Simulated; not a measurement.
## Alloy series in TaAs

Start from TaAs (space group I4_1md, No. 109; a = 3.4631 Å, c = 11.7330 Å).

The other end (x = 1) is TaBi (space group I4_1md, No. 109; a hypothetical phase, not in the database extracts checked): 23.23 Å³/atom, gap zero; this end may not be an ambient phase.

Bi replaces a fraction x of As; each row is one arrangement (x, atoms in the cell, starting space group or random), fully relaxed.

Level of theory: plane-wave PAW DFT at the PBE level (unnamed code 420 eV), spin-orbit coupling left out.

Notes on the quantities. mixing energy: to 0.01 eV only: unlike meshes or grids; against an end that may be hypothetical; deviation of the volume from the linear: Vegard-type) interpolation.

| variant | mixing energy | deviation of the volume from the linear |
|---|---|---|
| x(Bi) = 0.25, 8 atoms, Pmm2 | +0.04 eV/atom | 0.0 % |
| x(Bi) = 0.5, 4 atoms, Imm2 | +0.05 eV/atom | +0.2 % |
| x(Bi) = 0.5, 8 atoms, Pc | +0.12 eV/atom | +0.4 % |
| x(Bi) = 0.75, 8 atoms, Cm | +0.02 eV/atom | +0.3 % |

These are small ordered cells, not random alloys; other orderings at the same x differ. Spin-orbit coupling, missing from the scalar runs, can matter with Bi and Ta. Whether these cells are dynamically stable was not tested. The final runs are not spin-polarised. The zero or small gap of Ta4BiAs3, TaAs, Ta2BiAs and Ta4Bi3As can change with the level of theory.
